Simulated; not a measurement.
Results of r²SCAN (PAW) for ZrAl3 (I4/mmm, No. 139).

Input file:

Input:
```yaml
crystal:
  lattice:
    - [-2.0004792882, 2.0004792882, 8.6117067342]
    - [2.0004792882, -2.0004792882, 8.6117067342]
    - [2.0004792882, 2.0004792882, -8.6117067342]
  atoms:
    - { symbol: Zr, position: [0.1187242529, 0.1187242529, 0.0] }
    - { symbol: Zr, position: [0.8812757471, 0.8812757471, 0.0] }
    - { symbol: Al, position: [0.5, 0.0, 0.5] }
    - { symbol: Al, position: [0.0, 0.5, 0.5] }
    - { symbol: Al, position: [0.75, 0.25, 0.5] }
    - { symbol: Al, position: [0.25, 0.75, 0.5] }
    - { symbol: Al, position: [0.3744854976, 0.3744854976, 0.0] }
    - { symbol: Al, position: [0.6255145024, 0.6255145024, 0.0] }
basis:
  ecutwfc: 560
  ecutrho_ratio: 4
  xc_grid: 3
kpoints:
  mp_grid: { grid: [20, 20, 20] }
hamiltonian:
  xc: r2scan
  dispersion: none
  pseudopotentials: { kind: paw }
scf:
  occupations: { method: fermi_dirac, width: 0.05 }
  convergence: { dr2_threshold: 0.0000000008 }
output:
  forces: true
  stress: true
  eigenvalues: true
```

Output (set-up and result lines):

```
Crystal: 8 atoms, lattice volume = 137.853 Å³
Basis set: ecut = 560 eV, 4145 PW (Γ), FFT grids on a1+a3, a2+a3, a3, exchange–correlation on 96×96×216 points (27 copies of the dense FFT grid, shifted against one another)
Bands: 29, of which v1, the nominal top of the filled ones, is band 21 counted from 1 (20 counted from 0)
Symmetry: 16 space group operations
Space group: I4/mmm (ITA 139), of the structure as read, at distance tolerance 5.2e-5 Å
k-points: 641 of 8000
Functional: x = r2scan, c = r2scan; τ floored in thin density (d = 2e-4 eV/Å³)
SCF iter   1: F=—  HF=-11636.622796 eV  |F-HF|=—  |Δ(HF+E_count)|=         —  Δρ=4.65e-3  dr2=2.90e-2  dr2_τ=4.63e-2
SCF iter   2: F=—  HF=-11636.751716 eV  |F-HF|=—  |Δ(HF+E_count)|=   1.29e-1  Δρ=3.20e-3  dr2=1.45e-2  dr2_τ=2.91e-4
  ...
SCF iter   8: F=—  HF=-11636.750030 eV  |F-HF|=—  |Δ(HF+E_count)|=   1.89e-8  Δρ=6.65e-7  dr2=9.34e-10  dr2_τ=2.43e-11
SCF iter   9: F=-11636.750030 eV  HF=-11636.750030 eV  |F-HF|=4.91e-11  |Δ(HF+E_count)|=   1.41e-9  Δρ=1.55e-7  dr2=3.71e-11  dr2_τ=9.51e-13
SCF 1 converged in 9 iterations: F = -11636.750030 eV  dr2 = 3.71e-11
SCF converged after 9 iterations
Free energy (F): -11636.750030 eV
Internal energy: -11636.733997 eV  (E = F + TS)
E sigma→0 (E₀):  -11636.742014 eV
Fermi energy:    10.441223 eV
--- Forces (eV/Å), atoms counted from 1 ---
  atom   1  Zr    -0.00000000    -0.00000000     0.00076473
  atom   2  Zr     0.00000000    -0.00000000    -0.00076473
  atom   3  Al     0.00000000     0.00000000    -0.00000000
  atom   4  Al     0.00000000    -0.00000000    -0.00000000
  atom   5  Al     0.00000000     0.00000000     0.00000000
  atom   6  Al    -0.00000000     0.00000000    -0.00000000
  atom   7  Al     0.00000000    -0.00000000     0.00077049
  atom   8  Al    -0.00000000    -0.00000000    -0.00077049
--- Stress (GPa, compression-positive) ---
       -0.004295       0.000000       0.000000
        0.000000      -0.004295       0.000000
        0.000000      -0.000000      -0.004257
  P = ⅓ Tr σ = -0.0043 GPa (-0.043 kbar)
```

The PAW data were made under PBE.
